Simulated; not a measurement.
The reference is MoS$_{2}$ in the 2H-MoS2 type structure (space group P6_3/mmc, No. 194; a = 3.1730 Å, c = 12.4366 Å; layered, stacked along the Cartesian z axis).

The other end (x = 1) is MoSe$_{2}$ (space group P6_3/mmc, No. 194; layered, stacked along the Cartesian z axis): 20.64 Å³/atom, gap 0.98 eV.

All numbers come from DFT with r2SCAN+rVV10, PAW potentials and a 500 eV plane-wave cutoff, no SOC.

For the base:

Band gap: 1.01 eV
Volume per atom: 18.07 Å³
Valence-band top at Γ: 0.00, -1.13, -1.36 eV

Now apply this change: a fraction x = 0.5 of the S sites is given to Se, ordered in a cell of 12 atoms (starting symmetry P3m1) and fully relaxed.

Starting cell:

```
CELL_PARAMETERS angstrom
     -1.62328    -2.81160     0.00000
     -1.62328     2.81160     0.00000
      0.00000     0.00000   -25.44974
ATOMIC_POSITIONS crystal
  Mo 0.66667 0.33333 0.87500
  Mo 0.66667 0.33333 0.37500
  Mo 0.33333 0.66667 0.62500
  Mo 0.33333 0.66667 0.12500
  Se 0.66667 0.33333 0.68755
  Se 0.66667 0.33333 0.18755
  Se 0.33333 0.66667 0.93755
  S  0.33333 0.66667 0.43755
  S  0.33333 0.66667 0.81245
  S  0.33333 0.66667 0.31245
  S  0.66667 0.33333 0.56245
  Se 0.66667 0.33333 0.06245
```

### Question
Estimate the effect on the band gap, volume per atom, mean first-shell distances and valence-band top at Γ.

### Answer
The band gap decreases by 0.377 eV to 0.64 eV; the volume per atom grows by 1.234 Å³ (18.07 Å³ → 19.31 Å³); the mean first-shell distances amounts to S–Mo 2.415 Å (end compound 2.403 Å), Se–Mo 2.518 Å (end compound 2.528 Å); the valence-band top at Γ (three highest levels, from the VBM) changes from 0.00, -1.13, -1.36 eV to 0.00, -0.38, -0.48 eV.

Each cell is one ordered arrangement of few atoms, which overstates ordering effects compared with a random alloy. Here one layer is pure MoS$_{2}$, one is pure MoSe$_{2}$, and two are Janus layers with Se on the same side, a polar stacking; the gap belongs to this arrangement and is no estimate for a random alloy. The cell holds four layers against two in the base, so levels from the zone boundary along the stacking axis fold onto Γ: the second and third levels there don't correspond to those of the base, and their rise is not a purely chemical effect. No phonon test of stability was made.
